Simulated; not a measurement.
## HgSe: response to strain

Start from HgSe in the zinc blende structure (space group F-43m, No. 216; a = 6.260 Å). Axes: x, y, z lie along the cube axes.

Strains are applied to the cell and any free atomic positions relax.

The values are results of Kohn–Sham DFT with the PBE functional, run with PAW and 420 eV plane waves, no SOC, not measurements.

Candidates:
(a) uniaxial strain ε_zz = −1.00 %
(b) uniaxial strain ε_zz = +3.00 %
(c) uniaxial strain ε_zz = −2.50 %
(d) uniaxial strain ε_zz = −1.50 %

Notes on the quantities. energy relative to the base: free energy F.

**Question.** Order them by energy relative to the base, lowest first.

**Answer.** (a) uniaxial strain ε_zz = −1.00 % (+0.5 meV/atom), (d) uniaxial strain ε_zz = −1.50 % (+1.1 meV/atom), (c) uniaxial strain ε_zz = −2.50 % (+3.2 meV/atom), (b) uniaxial strain ε_zz = +3.00 % (+4.4 meV/atom)

No phonon test of stability was made. The final runs are not spin-polarised.
